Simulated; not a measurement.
**Planar faults of Na**

In-plane lattice held at the perfect crystal's; energies per fault against the perfect crystal. An energy of 0 means too small to resolve here, not exactly zero, so the faults can't be ranked. Materials are held in the type named, stable or not.

Method: PBE (plane waves to 420 eV, PAW). Spin–orbit coupling is left out.

```json
[
 {"fault": "extrinsic fault in 3C", "layers in the cell": "10", "energy (mJ/m²)": "0", "excess height (Å)": "0.00"},
 {"fault": "E fault in 2H", "layers in the cell": "11", "energy (mJ/m²)": "0", "excess height (Å)": "0.00"},
 {"fault": "I1 fault in 2H", "layers in the cell": "12", "energy (mJ/m²)": "0", "excess height (Å)": "0.00"},
 {"fault": "I2 fault in 2H", "layers in the cell": "14", "energy (mJ/m²)": "0", "excess height (Å)": "0.00"},
 {"fault": "intrinsic fault in 3C", "layers in the cell": "8", "energy (mJ/m²)": "0", "excess height (Å)": "0.00"},
 {"fault": "twin boundary in 3C", "layers in the cell": "12", "energy (mJ/m²)": "0", "excess height (Å)": "0.00"}
]
```
